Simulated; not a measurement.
The starting structures come from a database of crystals and need not be the phases stable at ambient conditions.

Where the default PAW files enter, the runs use the earlier of the program's two default sets.

By PBEsol, the system below comes out a metal.

# Open channels of Ni (P6_3/mmc, hcp (Mg type), not sure to be the ambient phase, 2 atoms a cell, 10.6 Å³ an atom, -3 GPa at this level) against energy

Computed with PBEsol (plane waves, PAW).

Direction: normal of (001); mesh across the current 48×48; rigid bands, no spin-orbit coupling. The ferromagnetic order is imposed.

```json
[
 {"E − E_F (eV)": "-1.4", "G/A, both spins (10¹⁵ S/m²)": "2.1"},
 {"E − E_F (eV)": "-1.2", "G/A, both spins (10¹⁵ S/m²)": "2.0"},
 {"E − E_F (eV)": "-1.0", "G/A, both spins (10¹⁵ S/m²)": "2.3"},
 {"E − E_F (eV)": "-0.8", "G/A, both spins (10¹⁵ S/m²)": "(withheld)"},
 {"E − E_F (eV)": "-0.6", "G/A, both spins (10¹⁵ S/m²)": "2.1"},
 {"E − E_F (eV)": "-0.4", "G/A, both spins (10¹⁵ S/m²)": "(withheld)"},
 {"E − E_F (eV)": "-0.2", "G/A, both spins (10¹⁵ S/m²)": "1.7"},
 {"E − E_F (eV)": "0.0", "G/A, both spins (10¹⁵ S/m²)": "1.8"},
 {"E − E_F (eV)": "0.2", "G/A, both spins (10¹⁵ S/m²)": "1.4"},
 {"E − E_F (eV)": "0.4", "G/A, both spins (10¹⁵ S/m²)": "0.90"},
 {"E − E_F (eV)": "0.6", "G/A, both spins (10¹⁵ S/m²)": "(withheld)"},
 {"E − E_F (eV)": "0.8", "G/A, both spins (10¹⁵ S/m²)": "1.0"},
 {"E − E_F (eV)": "1.0", "G/A, both spins (10¹⁵ S/m²)": "1.1"},
 {"E − E_F (eV)": "1.2", "G/A, both spins (10¹⁵ S/m²)": "1.1"},
 {"E − E_F (eV)": "1.4", "G/A, both spins (10¹⁵ S/m²)": "1.1"}
]
```

**Question.** Some entries are withheld; supply them.

**Answer.** 
- -0.8, G/A, both spins (10¹⁵ S/m²): 2.5
- -0.4, G/A, both spins (10¹⁵ S/m²): 1.3
- 0.6, G/A, both spins (10¹⁵ S/m²): 0.96
